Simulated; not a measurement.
Cl on the 1x1 (0001) surface of hcp Ru, one in a 2x1 cell (12.8 Å²), energies for each. This is half a monolayer, in rows with neighbouring Cl only 2.7 Å apart: their repulsion weakens the binding, so the energies are not those of a lone Cl. Energies are against ½ Cl2(g), without zero-point or thermal terms; each row is named by its start.

The numbers are results of PBE (plane waves to 420 eV, PAW), not measurements.

Model: slab of 8 Ru atoms and the Cl, 6.3 Å thick at the start under the adsorbate (thin: gaps and levels are the slab's own), 6x12x1 mesh, Fermi-Dirac 0.1 eV, dipole correction, 4 atoms held, the rest relaxed; each run with such symmetry as its start has; no spin, no spin-orbit, no U, no dispersion correction.

A negative adsorption energy means that the adsorbate is more stable on the surface than in its reference. Starts that drift may end in the same place. Heights count from the host atoms within 0.3 Å of the top one.

| starting site | E_ads (eV) | height (Å) | nearest host atom (Å) | bonded to | Δ work function (eV) | lateral drift (Å) |
|---|---|---|---|---|---|---|
| top Ru | -1.58 | 1.96 | Ru 2.39 | 3 Ru | -0.02 | 1.4 |
| hollow Ru-Ru-Ru | -1.58 | 1.96 | Ru 2.39 | 3 Ru | -0.02 | 0.2 |
| hollow Ru-Ru-Ru over Ru at depth 2.1 Å | -1.52 | 1.96 | Ru 2.42 | 3 Ru | -0.09 | 0.2 |
| bridge Ru-Ru (span 2.7 Å) | -1.58 | 1.96 | Ru 2.39 | 3 Ru | -0.02 | 1.0 |
